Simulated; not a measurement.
Base system: AlP in the zinc blende structure (space group F-43m, No. 216; a = 5.5078 Å). Axes: x, y, z lie along the cube axes.

Perturbation: uniaxial strain ε_xx = −1.24 %, all other strain components held at zero, atoms relaxed at fixed cell.

Levels (PAW): PBE (420 eV, no SOC); r2SCAN (500 eV, no spin-orbit coupling); HSE06 (420 eV, without spin-orbit coupling); PBE+SOC (420 eV, spin-orbit coupling included).

One geometry, relaxed with PBE, under each level:

The valence-band top lists the three highest levels at Γ (Kramers pairs under SOC), from the VBM.

| level | band gap | lowest conduction level above the VBM at special points | valence-band top at Γ | electron mass | hole mass | pressure |
|---|---|---|---|---|---|---|
| PBE | 1.53 eV | M 1.53 eV; X 1.59 eV; S 2.32 eV; S₀ 2.32 eV | 0.00, -0.06, -0.06 eV | 0.80 mₑ along k, 0.26 mₑ across (at M) | 0.20 mₑ along x, 0.55 mₑ across (at Γ) | 1.05 GPa |
| r2SCAN | 1.85 eV | M 1.85 eV; X 1.92 eV; S 2.68 eV; S₀ 2.68 eV | – | 0.76 mₑ along k, 0.25 mₑ across (at M) | 0.22 mₑ along x, 0.53 mₑ across (at Γ) | -0.32 GPa |
| HSE06 | 2.21 eV | M 2.21 eV; X 2.27 eV; S 3.07 eV; Γ 4.08 eV | – | – | – | – |
| PBE+SOC | 1.52 eV | M 1.52 eV; X 1.58 eV; S 2.31 eV; S₀ 2.31 eV | 0.00, -0.05, -0.10 eV | 0.80 mₑ along k, 0.26 mₑ across (at M) | 0.21 mₑ along x, 0.50 mₑ across (at Γ) | 1.05 GPa |

Single points use the geometry relaxed with PBE. Their cutoffs differ, which shifts pressures a little. The hybrid gap comes from the SCF mesh plus the semilocal run's edge points and a few special points and is an upper bound. Differences between runs with and without spin-orbit coupling are approximate. Effective masses come from finite differences of ±0.01 Å⁻¹. Along k means along the line from Γ to the band edge. Stability against distortions was not tested. k-point labels follow each cell's own Brillouin zone.
